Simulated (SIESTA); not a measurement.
## Several settings converged on CrO (P1, 4 atoms in the cell)

```yaml
crystal:
  lattice:
    - [2.09491, -2.10098, 0.00000]
    - [2.09491, 2.10098, 0.00000]
    - [-0.01257, 0.00000, 5.26368]
  atoms:
    - { symbol: Cr, position: [0.00003, 0.50003, 0.00950], spin: 3.0 }
    - { symbol: Cr, position: [0.50000, 0.00000, 0.50000], spin: 3.0 }
    - { symbol: O, position: [0.49863, 0.50137, 0.75000] }
    - { symbol: O, position: [0.50137, 0.49863, 0.25000] }
```
(The spins are starting values, not results.)

Base method: LDA PW92, numerical atomic orbitals DZP, PseudoDojo LDA standard norm-conserving potentials (rewritten from UPF to PSML) run with SIESTA.

Base settings: XC.functional = LDA; XC.authors = PW92; potentials = PseudoDojo LDA standard; PAO.BasisSize = DZP; PAO.EnergyShift = 0.01 Ry; MeshCutoff = 350 Ry; kgrid.MonkhorstPack = 5 5 3; OccupationFunction = MP; OccupationMPOrder = 0; ElectronicTemperature = 100 meV.

Core times come from one kind of shared machine, to one figure; runs under 30 s give none.

**Shifted k-point meshes**

Only quantities that move along the ladder and can be compared are tabulated.

The net moment moves with the mesh, so the steps in energy, pressure and forces include the effect of its change.

| kgrid.MonkhorstPack | free energy less the last step's (meV/atom) | pressure (GPa) | largest difference of a force vector from the last step's (eV/Å) | net moment (μB/atom) | core time / last (rough) |
|---|---|---|---|---|---|
| 2 2 1 shifted by 0.5 0.5 0.5 | -60.53 | -4.74 | 0.215 | 2.000 | – |
| 3 3 2 shifted by 0.5 0.5 0.5 | -13.99 | -12.56 | 0.022 | 1.624 | – |
| 4 4 3 shifted by 0.5 0.5 0.5 | 4.43 | -14.56 | 0.066 | 1.500 | 0.1 |
| 6 6 4 shifted by 0.5 0.5 0.5 | -8.35 | -12.13 | 0.048 | 1.640 | 0.1 |
| 8 8 5 shifted by 0.5 0.5 0.5 | 0.88 | -11.63 | 0.033 | 1.656 | 0.2 |
| 16 16 9 shifted by 0.5 0.5 0.5 | 0.00 | -12.43 | 0.000 | 1.621 | 1 |

Coarsest kgrid.MonkhorstPack that holds the net moment within 0.05 μB/atom: not settled: the last two steps still differ by 0.035 μB/atom, over half the tolerance, so the ladder does not show it.

**The k-point mesh at a smearing width of 0.05 eV**

In this ladder: ElectronicTemperature = 50 meV.

Only quantities that move along the ladder and can be compared are tabulated.

| kgrid.MonkhorstPack | free energy less the last step's (meV/atom) | pressure (GPa) | largest difference of a force vector from the last step's (eV/Å) | net moment (μB/atom) | core time / last (rough) |
|---|---|---|---|---|---|
| 4 4 2 | -13.67 | -10.01 | 0.125 | 1.734 | – |
| 6 6 3 | 10.60 | -14.05 | 0.123 | 1.545 | 0.08 |
| 8 8 5 | -2.06 | -12.61 | 0.006 | 1.612 | 0.09 |
| 12 12 7 | 0.83 | -12.42 | 0.003 | 1.623 | 0.2 |
| 15 15 8 | 0.65 | -12.43 | 0.002 | 1.622 | 0.3 |
| 22 22 12 | 0.00 | -12.38 | 0.000 | 1.624 | 1 |

Coarsest kgrid.MonkhorstPack that holds the forces within 0.01 eV/Å of the last step, with all finer ones: 8 8 5, at about 0.09 of the last step's time; the step before is off by 0.12 eV/Å.

Coarsest kgrid.MonkhorstPack that holds the pressure within 0.5 GPa of the last step, with all finer ones: 8 8 5, at about 0.09 of the last step's time; the step before is off by 1.7 GPa.

Coarsest kgrid.MonkhorstPack that holds the free energy within 5 meV/atom of the last step, with all finer ones: 8 8 5, at about 0.09 of the last step's time; the step before is off by 11 meV/atom.

**The SCF threshold**

In this ladder: SCF.DM.Tolerance = default; SCF.DM.Converge = false; SCF.H.Converge = false; SCF.FreeE.Converge = true.

The mesh stays at the base's, so the ladder's end is converged at best in this setting alone.

Only quantities that move along the ladder and can be compared are tabulated.

At the loosest threshold the run stops before the net moment has settled, so its differences from the last step are errors of incomplete self-consistency.

| SCF.FreeE.Tolerance | free energy less the last step's (meV/atom) | pressure (GPa) | largest difference of a force vector from the last step's (eV/Å) | net moment (μB/atom) |
|---|---|---|---|---|
| 1.0E-01 eV | 123.86 | -15.63 | 0.247 | 1.347 |
| 1.0E-03 eV | 0.21 | -13.27 | 0.014 | 1.569 |
| 1.0E-05 eV | 0.00 | -12.84 | 0.000 | 1.587 |
| 1.0E-07 eV | 0.00 | -12.84 | 0.000 | 1.587 |
| 1.0E-10 eV | 0.00 | -12.84 | 0.000 | 1.587 |
| 1.0E-12 eV | 0.00 | -12.84 | 0.000 | 1.587 |

Coarsest SCF.FreeE.Tolerance that holds the free energy within 2 meV/atom of the last step, with all finer ones: 1.0E-03 eV; the step before is off by 120 meV/atom.

Coarsest SCF.FreeE.Tolerance that holds the net moment within 0.02 μB/atom of the last step, with all finer ones: 1.0E-03 eV; the step before is off by 0.24 μB/atom.

Coarsest SCF.FreeE.Tolerance that holds the pressure within 1 GPa of the last step, with all finer ones: 1.0E-03 eV; the step before is off by 2.8 GPa.

On the base run: the starting cell comes from a database of computed structures (which also holds hypothetical and non-ambient phases and stackings), without a prior relaxation at this level. Its lattice was rescaled by up to half a per cent. One atom was moved a little off its site on purpose. The magnetic order is the one reached from the typed start; others were not searched systematically. Values carry the incompleteness of an atom-centred basis. In the base run, with a pressure of about -13 GPa the cell is away from its equilibrium volume at this level. Without a gap this mesh is coarse (it stands for a supercell whose shortest vector is 15 Å).
